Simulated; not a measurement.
A structure of (AlN)6/(GaN)6 wurtzite (0001) superlattice on AlN -3.0% off equilibrium:

```yaml
crystal:
  lattice:
    - [3.03629, 0.00000, 0.00000]
    - [-1.51815, 2.62951, 0.00000]
    - [0.00000, 0.00000, 31.71493]
  atoms:
    - { symbol: Al, position: [0.33333, 0.66667, 0.00000] }
    - { symbol: N, position: [0.33333, 0.66667, 0.06075] }
    - { symbol: Al, position: [0.66667, 0.33333, 0.08078] }
    - { symbol: N, position: [0.66667, 0.33333, 0.14153] }
    - { symbol: Al, position: [0.33333, 0.66667, 0.16156] }
    - { symbol: N, position: [0.33333, 0.66667, 0.22231] }
    - { symbol: Al, position: [0.66667, 0.33333, 0.24234] }
    - { symbol: N, position: [0.66667, 0.33333, 0.30309] }
    - { symbol: Al, position: [0.33333, 0.66667, 0.32312] }
    - { symbol: N, position: [0.33333, 0.66667, 0.38386] }
    - { symbol: Al, position: [0.66667, 0.33333, 0.40390] }
    - { symbol: N, position: [0.66667, 0.33333, 0.46464] }
    - { symbol: Ga, position: [0.33333, 0.66667, 0.48594] }
    - { symbol: N, position: [0.33333, 0.66667, 0.55053] }
    - { symbol: Ga, position: [0.66667, 0.33333, 0.57183] }
    - { symbol: N, position: [0.66667, 0.33333, 0.63642] }
    - { symbol: Ga, position: [0.33333, 0.66667, 0.65772] }
    - { symbol: N, position: [0.33333, 0.66667, 0.72231] }
    - { symbol: Ga, position: [0.66667, 0.33333, 0.74361] }
    - { symbol: N, position: [0.66667, 0.33333, 0.80819] }
    - { symbol: Ga, position: [0.33333, 0.66667, 0.82949] }
    - { symbol: N, position: [0.33333, 0.66667, 0.89408] }
    - { symbol: Ga, position: [0.66667, 0.33333, 0.91538] }
    - { symbol: N, position: [0.66667, 0.33333, 0.97997] }
```

Method: PBE (plane waves to 420 eV, PAW). No spin–orbit coupling. Its k-point mesh 9×9×1, Fermi–Dirac width 0.01 eV.

**Question.** What forces act on the atoms (eV/Å, in the order given), and what is the pressure?

**Answer.** 
| atom | Fx | Fy | Fz |
|---|---|---|---|
| Al1 | 0.000 | 0.000 | -0.194 |
| N2 | 0.000 | 0.000 | -0.030 |
| Al3 | 0.000 | 0.000 | 0.042 |
| N4 | 0.000 | 0.000 | -0.046 |
| Al5 | 0.000 | 0.000 | 0.046 |
| N6 | 0.000 | 0.000 | -0.047 |
| Al7 | 0.000 | 0.000 | 0.047 |
| N8 | 0.000 | 0.000 | -0.048 |
| Al9 | 0.000 | 0.000 | 0.049 |
| N10 | 0.000 | 0.000 | -0.030 |
| Al11 | 0.000 | 0.000 | -0.004 |
| N12 | 0.000 | 0.000 | -0.775 |
| Ga13 | 0.000 | 0.000 | 1.340 |
| N14 | 0.000 | 0.000 | -1.101 |
| Ga15 | 0.000 | 0.000 | 1.091 |
| N16 | 0.000 | 0.000 | -1.088 |
| Ga17 | 0.000 | 0.000 | 1.086 |
| N18 | 0.000 | 0.000 | -1.086 |
| Ga19 | 0.000 | 0.000 | 1.086 |
| N20 | 0.000 | 0.000 | -1.085 |
| Ga21 | 0.000 | 0.000 | 1.084 |
| N22 | 0.000 | 0.000 | -1.107 |
| Ga23 | 0.000 | 0.000 | 1.091 |
| N24 | 0.000 | 0.000 | -0.324 |

Pressure: 14.05 GPa.
